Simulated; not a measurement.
Input and output of a self-consistent single point for a sheet of CdI2 (3 atoms in the cell) (unnamed code).

Method of the run: LDA (PW92), PAW files made with PBE (plane waves; the unnamed code).

The change in words: vacuum of 4 angstrom (first run: 14 Å). Reference geometry:
```
CdI2
1.0
    4.26968     0.00000     0.00000
   -2.13484     3.69765     0.00000
    0.00000     0.00000    17.44736
Cd I
1 2
Direct
  0.00000   0.00000   0.50000
  0.33333   0.66667   0.59879
  0.66667   0.33333   0.40121
```

Reference input (self-consistent single point, DFT, LDA (PW92), plane waves, PAW files made with PBE): kpoints.mp_grid.grid = 6 6 1; hamiltonian.xc = lda; hamiltonian.pseudopotentials = {kind: paw} (the program's default PAW files); scf.occupations.method = cold; scf.occupations.width = 0.1 eV. This run's input differs from it in these lines:

Unnamed-code input:
```diff
@@ -5,7 +5,7 @@
     - [-2.13484000, 3.69765200, 0.00000000]
-    - [0.00000000, 0.00000000, 17.44735600]
+    - [0.00000000, 0.00000000, 7.44735300]
   atoms:
     - { symbol: Cd, position: [0.00000000, 0.00000000, 0.50000000] }
-    - { symbol: I, position: [0.33333300, 0.66666700, 0.59879300] }
-    - { symbol: I, position: [0.66666700, 0.33333300, 0.40120700] }
+    - { symbol: I, position: [0.33333300, 0.66666700, 0.73144800] }
+    - { symbol: I, position: [0.66666700, 0.33333300, 0.26855200] }
 kpoints:
```

Log, with long lists cut:

```
SCF iter   1: F=—  HF=-22834.066229 eV  |F-HF|=—  |Δ(HF+E_count)|=         —  Δρ=5.78e-2  dr2=9.33e0  ethr=3.10e-3  ⟨swp⟩=8.6  Hψ=1108  notcnv=0  defer=1
all-band conjugate gradients solve this SCF's bands
preconditioner: auto → Resta (q_TF=auto, 2.396 Å⁻¹)
SCF iter   2: F=—  HF=-22831.376172 eV  |F-HF|=—  |Δ(HF+E_count)|=    2.69e0  S|Δr|=    0.00e0  Δρ=1.12e-2  dr2=1.61e-1  ethr=3.10e-3  ⟨swp⟩=4.0  Hψ=557  notcnv=0  defer=10
   [... lines left out ...]
SCF iter   6: F=—  HF=-22831.348285 eV  |F-HF|=—  |Δ(HF+E_count)|=   1.02e-5  S|Δr|=    0.00e0  Δρ=7.60e-5  dr2=1.17e-5  ethr=2.52e-7  ⟨swp⟩=2.0  Hψ=300  notcnv=0  defer=10
SCF iter   7: F=—  HF=-22831.348260 eV  |F-HF|=—  |Δ(HF+E_count)|=   2.47e-5  S|Δr|=    0.00e0  Δρ=2.54e-5  dr2=1.15e-6  ethr=2.17e-8  ⟨swp⟩=2.0  Hψ=312  notcnv=0  defer=10
SCF iter   8: F=-22831.348260 eV  HF=-22831.348260 eV  |F-HF|=4.93e-8  |Δ(HF+E_count)|=   1.31e-7  S|Δr|=    0.00e0  Δρ=5.36e-6  dr2=5.76e-8  ethr=1.85e-10  ⟨swp⟩=13.4  Hψ=1386  notcnv=0
SCF 1 converged in 8 iterations: F = -22831.348260 eV  dr2 = 5.76e-8
Stability not checked (fill_not_monotonic)
Free energy (F): -22831.348260 eV
Internal energy: -22831.348260 eV  (E = F + TS)
E sigma→0 (E₀):  -22831.348260 eV
Fermi energy:    6.011993 eV
--- Forces (eV/Å), atoms counted from 1 ---
  atom   1  Cd    -0.00000000    -0.00000000     0.00000000
  atom   2  I      0.00000000     0.00000000    -0.31305076
  atom   3  I      0.00000000    -0.00000000     0.31305076
--- Stress (GPa, compression-positive) ---
       -2.282244      -0.000000       0.000000
        0.000000      -2.282244       0.000000
        0.000000       0.000000      -2.952774
  P = ⅓ Tr σ = -2.5058 GPa (-25.058 kbar)
  The stress holds the Pulay correction. Without it, at fixed plane waves, as pw.x and ABINIT print it: P = -2.5279 GPa
```

The run converged in 8 iterations. Against the reference run the free energy goes down by 30.6 meV/atom, the largest force goes from 0.409 to 0.313 eV/Å and the gap on the mesh goes from 2.310 to 2.270 eV. With 4 Å of vacuum the sheet interacts with its periodic images, and the one k-point across the vacuum doesn't sample the dispersion that this brings, so the second run describes neither an isolated sheet nor a converged stack of layers.

The starting cell was generated: these elements placed on a structure prototype, without a prior relaxation; it need not be a known phase or ordering of this composition. Its lattice was rescaled in the plane by a random factor within 2.5 % of one. Spin-orbit coupling is off.
